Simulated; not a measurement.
**A computed series for CdSe: response to strain**

The reference is CdSe in the wurtzite structure (space group P6_3mc, No. 186; a = 4.302 Å, c = 7.021 Å). Axes: x lies along a and z along c of the hexagonal cell.

Strains are applied to the cell and any free atomic positions relax; under stress the whole cell relaxes.

Calculations: DFT with PBEsol, PAW potentials and a 420 eV plane-wave cutoff, without spin-orbit coupling.

Notes on the quantities. energy relative to the base: free energy F; pressure: mean of the normal stresses, compression positive.

```json
[
 {"change": "base", "energy relative to the base": "0 meV/atom", "band gap": "0.54 eV", "shortest interatomic distance": "2.633 Å", "pressure": "0.00 GPa"},
 {"change": "isotropic strain −4.45 %", "energy relative to the base": "+96 meV/atom", "band gap": "0.82 eV", "shortest interatomic distance": "2.516 Å", "pressure": "9.75 GPa"},
 {"change": "isotropic strain −2.84 %", "energy relative to the base": "+37 meV/atom", "band gap": "0.72 eV", "shortest interatomic distance": "2.558 Å", "pressure": "5.49 GPa"},
 {"change": "uniaxial strain ε_yy = −1.08 %", "energy relative to the base": "+0.8 meV/atom", "band gap": "0.53 eV", "shortest interatomic distance": "2.621 Å", "pressure": "0.57 GPa"},
 {"change": "uniaxial strain ε_zz = +0.80 %", "energy relative to the base": "+0.5 meV/atom", "band gap": "0.51 eV", "shortest interatomic distance": "2.639 Å", "pressure": "-0.41 GPa"},
 {"change": "tensor shear ε_xz = −0.31 %", "energy relative to the base": "0.0 meV/atom", "band gap": "0.54 eV", "shortest interatomic distance": "2.632 Å", "pressure": "0.00 GPa"},
 {"change": "tensor shear ε_xy = −2.92 %", "energy relative to the base": "+4.3 meV/atom", "band gap": "0.42 eV", "shortest interatomic distance": "2.626 Å", "pressure": "-0.05 GPa"},
 {"change": "uniaxial stress, 8 GPa compression along z", "energy relative to the base": "+145 meV/atom", "band gap": "zero", "shortest interatomic distance": "2.699 Å", "pressure": "–"},
 {"change": "tensor shear ε_xy = −1.35 %", "energy relative to the base": "+0.9 meV/atom", "band gap": "0.49 eV", "shortest interatomic distance": "2.629 Å", "pressure": "-0.01 GPa"}
]
```

A case with no gap was solved on a k-mesh chosen for an insulator, which is coarse for it. Stability under load was not tested beyond the relaxation. All final runs are without spin polarisation. Under uniaxial stress, 8 GPa compression along z atoms moved by over 0.3 Å (layers or molecules slid or turned), so the response is not a plain elastic one. Under uniaxial stress, 8 GPa compression along z the cell changed shape so far that it is another structure. A zero or small gap of CdSe under uniaxial stress, 8 GPa compression along z can be the functional's error rather than a property of the material.
